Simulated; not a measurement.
# A computed series for CsPbI3: pressure series

The reference is CsPbI3 in the cubic perovskite structure (space group Pm-3m, No. 221; a = 6.247 Å).

Cell and atoms are relaxed at each pressure.

Computed with plane-wave PAW DFT at the PBEsol level (unnamed code 420 eV), spin-orbit coupling left out.

Computed cases, in order: pressure −2 GPa; pressure −1 GPa; 0 GPa (base); pressure 1.8 GPa; pressure 4.2 GPa; pressure 9 GPa; pressure 18 GPa; pressure 30 GPa; pressure 45 GPa; pressure 60 GPa.

Problem. Between which two neighbouring cases does the band gap open or close?

Solution. Between pressure 4.2 GPa (0.52 eV) and pressure 9 GPa (zero). The whole series: pressure −2 GPa: 1.65 eV; pressure −1 GPa: 1.40 eV; 0 GPa (base): 1.19 eV; pressure 1.8 GPa: 0.87 eV; pressure 4.2 GPa: 0.52 eV; pressure 9 GPa: zero; pressure 18 GPa: zero; pressure 30 GPa: zero; pressure 45 GPa: zero; pressure 60 GPa: zero.

A case with no gap was solved on a k-mesh chosen for an insulator, which is coarse for it. Spin-orbit coupling, missing from the scalar runs, can matter with I and Pb. Load acts through the strain it causes; cell and atoms are relaxed under it. No phonon test of stability was made. No other phases were tried under pressure. All final runs are without spin polarisation. Many cubic perovskites are stable only at high temperature; tilts and polar distortions were not tested. This is not the structure that CsPbI3 has at room temperature and ambient pressure. A zero or small gap of CsPbI3 under pressure 9 GPa, CsPbI3 under pressure 18 GPa, CsPbI3 under pressure 30 GPa and CsPbI3 under pressure 45 GPa can be the functional's error rather than a property of the material.
